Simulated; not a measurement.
Adsorption energy and surface dipole of F on the 1x1 (101) (indexed on the two-atom tetragonal cell) surface of TiAl (cut with top plane Al + Ti), one in a 2x1 cell, started at the site 'top Al', worked from the runs' numbers; total energies count from the potentials' own zero.

All values below come from r2SCAN, at the PBE geometry (plane waves to 500 eV, PAW).

Slab: 17 atoms, 7.1 Å thick at the start under the adsorbate (thin: gaps and levels are the slab's own); k 5x6x1, smearing 0.1 eV, dipole-corrected; single point; on the structure that PBE left under its start's symmetry; no spin, no spin-orbit, no U, no dispersion correction. At the end it is bonded to Al + 2 Ti. In PBE it is, or lies within 0.03 eV of, the lowest of the starts that converged; the order may differ at this level.

| quantity | value |
|---|---|
| slab with the adsorbate | -25171.024 eV |
| clean slab, same cell and mesh | -24358.957 eV |
| reference, ½ F2(g) | -806.853 eV |
| area of the cell | 27.99 Å² |
| change of the step from the bottom to the top vacuum level | -0.025 eV |

Task: What is the adsorption energy against this reference?

Result: E(slab + adsorbate) − E(slab) − E(reference) = -5.21 eV, so in this state the adsorbate is more stable than in the reference, at a coverage of 3.57 a nm².
